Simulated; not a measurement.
**A computed series for FePt: magnetic orders**

Consider FePt (space group P4/mmm, No. 123; a = 2.7301 Å, c = 3.7639 Å; ferromagnetic).

Each order is relaxed in cell and atoms; arrows give the starting signs on the magnetic atoms.

Computed with PBE (plane waves to 420 eV, PAW, no spin-orbit coupling).

Notes on the quantities. energy relative to the base: σ→0; to 0.01 eV only: unlike meshes or grids; space group: of the atoms, moments ignored.

```tsv
variant	energy relative to the base	space group	shortest interatomic distance
base	0.00 eV/atom	P4/mmm (No. 123)	2.696 Å
↑↓ start, q = (0, 1/2, 0), 4 atoms	+0.01 eV/atom	Pmmm (No. 47)	2.682 Å
↑↓ start, q = (0, 0, 1/2), 4 atoms	0.00 eV/atom	P4/mmm (No. 123)	2.679 Å
non-magnetic	+0.34 eV/atom	P4/mmm (No. 123)	2.632 Å
↑↓ start, q = (1/2, 1/2, 1/2), 4 atoms	+0.03 eV/atom	P4/mmm (No. 123)	2.681 Å
```

Other magnetic orders, which the real material may have, were not ruled out. Whether these cells are dynamically stable was not tested. Spin-polarised in the final run: ↑↓ start, q = (0, 1/2, 0), 4 atoms, base, ↑↓ start, q = (0, 0, 1/2), 4 atoms and ↑↓ start, q = (1/2, 1/2, 1/2), 4 atoms; the other runs are not.

The program is a code for electronic structure.
